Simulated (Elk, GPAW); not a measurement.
**One structure in several programs: NdPt₅ (P6/mmm, 6 atoms in the cell)**

Self-consistent single point.

```xyz
6
Lattice="5.3873 0.0000 0.0000 -2.6936 4.6655 0.0000 0.0000 0.0000 4.4050" Properties=species:S:1:pos:R:3 pbc="T T T"
Nd     0.0000     0.0000     0.0000
Pt     0.0000     3.1103     0.0000
Pt     2.6936     1.5552     0.0000
Pt     2.6936     0.0000     2.2025
Pt     1.3468     2.3328     2.2025
Pt    -1.3468     2.3328     2.2025
```
Moments meant for the start (each program seeds them in its own way; μB, in the order of the atoms Nd Pt Pt Pt Pt Pt): 3.0 0.0 0.0 0.0 0.0 0.0.

All programs got the same cell, k-point mesh and kind of occupations, and the same starting moments (in GPAW's words: spinpol = true; kpts = 5 5 5; mesh shift (steps) = 0 0 0; occupations.name = fermi-dirac; occupations.width = 0.1 eV); potentials, basis and cutoffs are each program's usual ones.

```
code                                                                                                  model  size of the net moment (μB/atom)      cutoff
----  -----------------------------------------------------------------------------------------------------  --------------------------------  ----------
GPAW                                          LDA (Perdew-Wang 92), GPAW PAW datasets LDA (gpaw-data 1.0.1)                              0.00      800 eV
Elk   LDA (PW92), all-electron FP-LAPW, Elk's shipped species files, APW+lo basis with extra local orbitals                              0.52  rgkmax 7.5
```

The spread over the programs that give each value: size of the net moment within 0.52 μB/atom.

The starting cell comes from a database of computed structures (which also holds hypothetical and non-ambient phases and stackings), without a prior relaxation at this level. On GPAW's run: Spin-orbit coupling is off. The f electrons are in the valence without U or exact exchange, which can misplace them near the Fermi level. Spin-orbit terms, which matter for f shells, are left out. With a pressure of about -10 GPa the cell is away from its equilibrium volume at this level.

**Question.** Why do the programs differ, and what cannot be compared?

**Answer.** The runs ended in different magnetic states: GPAW's lost its starting moment and is non-magnetic, while Elk's kept a net moment of 0.52 μB/atom. The difference is therefore no measure of what potentials, basis or cutoff do to one and the same state, and these two runs don't show which state is lower. The zero of total energies and Fermi levels follows the potentials and each program's conventions, so they are not compared here. Elk treats all electrons, but the usual bases taken here (sphere radii, linearisation, local orbitals, empty states) were not tested for convergence, so the values are no reference for the others. Site moments depend on each program's spheres or projections; the total moment of the cell does not.

Left out of this page: unnamed code (with a known weakness of the program); Quantum ESPRESSO and FLEUR (stopped by limits of time or memory).

Keys are those of the unnamed code.
